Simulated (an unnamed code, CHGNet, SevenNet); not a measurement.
## Lattice parameter c of SrHfO3 (I4/mcm, No. 140, 10 atoms in the primitive cell; c is that of the conventional cell of 20 atoms; start mp-3721; a measured phase of this formula has another space group) at several levels of theory

No measured value is used here.

| level (code) | value (Å) |
|---|---|
| CHGNet 0.3.0 | 8.326 |
| SevenNet-0 | 8.332 |
| SevenNet-l3i5 | 8.331 |
| LDA (unnamed code) | 8.207 |
| PBE (unnamed code) | 8.350 |
| PBEsol (unnamed code) | 8.272 |
| PBE-D3(BJ) (unnamed code) | 8.316 |
| PBE-D4 (unnamed code) | 8.323 |

Density-functional levels without +SOC have no spin–orbit coupling. At every level the cell has the start's I4/mcm symmetry, so it can be a saddle point above a distorted one. Cutoffs and k meshes differ between the levels. The unnamed code's density-functional and Hartree–Fock values are scalar-relativistic unless marked +SOC, with PAW data made under PBE.

Machine-learned potentials (CHGNet 0.3.0, SevenNet-0, SevenNet-l3i5) are trained on DFT data: a solid inside that data is no test of them.

A start named mp-… is a Materials Project structure, which need not be a measured phase.

The unnamed code is a first-principles code.
